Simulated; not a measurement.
Starting geometry of a relaxation of a model of amorphous Si30N41Al, as a machine-learned potential (CHGNet) left it. It is a model cell: composition and starting density were chosen by hand, and all elements were melted together.

```
AlN41Si30
1.0
    9.31844     0.00000     0.00000
    0.00000     9.31844     0.00000
    0.00000     0.00000     9.31844
Si N Al
30 41 1
Direct
  0.01121   0.40612   0.33963
  0.27787   0.58338   0.23359
  0.90048   0.36789   0.05744
  0.65935   0.11743   0.38746
  0.95693   0.95007   0.91110
  0.16425   0.86806   0.14441
  0.60490   0.36225   0.45633
  0.95468   0.85620   0.62229
  0.36990   0.15273   0.45588
  0.21674   0.97727   0.69274
  0.45094   0.49161   0.97776
  0.71130   0.66417   0.58294
  0.82436   0.16007   0.64401
  0.97222   0.68651   0.88958
  0.45967   0.26705   0.17585
  0.94462   0.46208   0.67132
  0.87214   0.85729   0.33760
  0.54157   0.96575   0.66124
  0.09100   0.23714   0.84123
  0.45316   0.72706   0.03164
  0.23381   0.53685   0.80493
  0.16858   0.18099   0.16745
  0.06706   0.07050   0.42761
  0.39523   0.37823   0.69717
  0.71448   0.90635   0.12119
  0.40850   0.01762   0.97585
  0.69244   0.48497   0.87883
  0.68369   0.15091   0.93011
  0.45038   0.64000   0.53066
  0.91256   0.59963   0.17010
  0.94534   0.28336   0.72692
  0.30939   0.74946   0.15570
  0.44171   0.30442   0.53946
  0.88741   0.82373   0.79202
  0.75617   0.31976   0.95604
  0.21971   0.08557   0.53657
  0.74132   0.98493   0.29282
  0.53951   0.88743   0.03684
  0.77823   0.54520   0.71680
  0.32474   0.19237   0.27711
  0.85150   0.75917   0.49914
  0.04865   0.81539   0.00594
  0.60683   0.54578   0.47863
  0.24101   0.34212   0.79792
  0.92902   0.03085   0.55170
  0.38823   0.98300   0.78133
  0.32063   0.63877   0.40345
  0.80844   0.02286   0.00436
  0.51613   0.03691   0.48615
  0.06130   0.57585   0.77168
  0.89451   0.55260   0.99101
  0.81409   0.75412   0.19540
  0.09003   0.05175   0.81728
  0.67846   0.08177   0.74829
  0.33405   0.62613   0.92216
  0.02707   0.48341   0.50795
  0.33162   0.55302   0.64806
  0.09369   0.54912   0.23415
  0.59682   0.26850   0.29459
  0.52209   0.40591   0.82735
  0.74334   0.24505   0.50379
  0.86128   0.42862   0.23024
  0.05233   0.21973   0.31562
  0.38037   0.43636   0.13961
  0.24454   0.02579   0.07839
  0.05546   0.91910   0.30393
  0.51180   0.16573   0.02011
  0.13815   0.82052   0.62106
  0.06166   0.27109   0.02864
  0.55996   0.77493   0.62083
  0.59746   0.60062   0.00579
  0.16833   0.63426   0.53289
```

These are PBE, scalar-relativistic without spin-orbit coupling (plane waves to 420 eV, PAW) values and carry that method's errors. Sampling: the zone centre alone; Fermi-Dirac width 0.02 eV; no spin polarisation. The cell may change its shape at fixed volume.

Cut-offs for bonds: Si-Si 2.60 Å, Si-N 2.06 Å, Si-Al 2.55 Å, N-N 1.70 Å, N-Al 2.30 Å, Al-Al 2.66 Å. Two cations that share two anions don't count as bonded, nor two that share one unless they lie closer than Si-Si 2.38 Å, Si-Al 2.48 Å, Al-Al 2.59 Å.

Question: What does the relaxation do?

Answer: The energy falls by 12 meV/atom in 8 steps, and the largest force component goes from 1.44 to 0.018 eV/Å. Self-consistency was reached. Stress components of up to 2.4 GPa stay. Mean coordination at one set of cut-offs (metal atoms count anions alone where O, N, F or Cl are present): Si 4.00 to 4.00, N 3.02 to 3.02, Al 4.00 to 4.00.

Question: Which 12 atoms move most, and how (Å, apart from the cell's own change and a common shift)?

Answer: 
```json
[
 {"atom": "N55", "dx": "-0.09", "dy": "-0.10", "dz": "0.14"},
 {"atom": "Si11", "dx": "-0.08", "dy": "-0.15", "dz": "-0.02"},
 {"atom": "N47", "dx": "-0.02", "dy": "-0.13", "dz": "0.04"},
 {"atom": "Al72", "dx": "-0.02", "dy": "-0.07", "dz": "0.10"},
 {"atom": "N71", "dx": "-0.08", "dy": "-0.08", "dz": "-0.01"},
 {"atom": "N33", "dx": "-0.03", "dy": "0.07", "dz": "-0.07"},
 {"atom": "N32", "dx": "0.06", "dy": "0.03", "dz": "0.08"},
 {"atom": "N57", "dx": "0.04", "dy": "0.04", "dz": "0.08"},
 {"atom": "N60", "dx": "0.03", "dy": "-0.07", "dz": "-0.04"},
 {"atom": "N50", "dx": "0.00", "dy": "0.03", "dz": "-0.07"},
 {"atom": "N65", "dx": "-0.03", "dy": "-0.02", "dz": "-0.05"},
 {"atom": "N70", "dx": "0.04", "dy": "0.03", "dz": "-0.04"}
]
```
